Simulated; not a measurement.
Take black phosphorus, P (space group Cmce, No. 64; a = 3.351 Å, b = 9.888 Å, c = 3.819 Å; layered, stacked along the Cartesian y axis; relaxed with 0.1 eV smearing) as the base. Axes: x, y, z lie along a, b, c of the conventional cell.

Method: PBEsol-D3(BJ), no SOC, earlier PAW set. At this level the relaxed cell is far too short along c and has no gap; real black phosphorus is a semiconductor with a small gap.

Strains are applied to the cell and any free atomic positions relax.

One change was made to it. Results:

```csv
quantity,base,after
largest internal atomic displacement,–,0.011 Å
energy relative to the base (free energy F),0 meV/atom,+1.0 meV/atom
band gap,zero,zero
```

Q: Which change produced these results?
(A) isotropic strain −3.81 %
(B) tensor shear ε_xy = +3.14 %
(C) tensor shear ε_yz = +1.96 %
(D) uniaxial strain ε_yy = −1.34 %

A: D, uniaxial strain ε_yy = −1.34 %. For comparison, the largest internal atomic displacement in the other runs: tensor shear ε_xy = +3.14 % gives 0.079 Å; tensor shear ε_yz = +1.96 % gives 0.039 Å; isotropic strain −3.81 % gives 0.067 Å.

Whether these cells are dynamically stable was not tested.
